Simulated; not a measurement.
Consider a (110) superlattice of 7 layers of GaAs and 7 of ZnSe (both in the zinc blende type), in-plane lattice that of GaAs strained by +2 %; the cell holds Ga7As7Zn7Se7; the substrate's cell, relaxed on its own mesh, departs from cubic by 0.1 %.

Calculation: PBE (plane waves to 420 eV, PAW). Scalar-relativistic, without spin–orbit coupling; PBE gaps are too small against experiment. Its k-point mesh 8×5×1, Fermi–Dirac width 0.01 eV.

### Question
Predict its period and gap.

### Answer
* **period**: 28.11 Å
* **in-plane lattice vector**: 4.145 Å
* **strain of bulk GaAs held on this lattice, in plane and along the normal**: +2.03 and +1.93 %, then -0.85 %
* **strain of bulk ZnSe held on this lattice, in plane and along the normal**: +2.26 and +2.16 %, then -1.43 %
* **PBE gap of the superlattice over the mesh and listed points off it**: 0.21 eV
